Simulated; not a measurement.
Consider V3Ge in the A15 (Cr3Si type) structure (space group Pm-3n, No. 223; a = 4.7045 Å). Axes: x, y, z lie along the cube axes.

Calculations: Kohn–Sham DFT with the PBEsol functional, run with PAW and 420 eV plane waves, spin-orbit coupling left out.

Modification: uniaxial strain ε_zz = −1.49 %, all other strain components held at zero; the atoms relax in the strained cell.

Question: What happens to the energy relative to the base?

Answer: The energy goes up by 2.3 meV/atom.

Question: Predict the new largest internal atomic displacement.

Answer: The largest internal atomic displacement amounts to 0.020 Å.

Without a gap, meshes like the base's 10×10×10 leave anisotropic stresses uncertain by several tenths of a GPa, and small strain energies with them. Stability against distortions was not tested. Seeded moments were not kept for the base. The final runs are not spin-polarised.
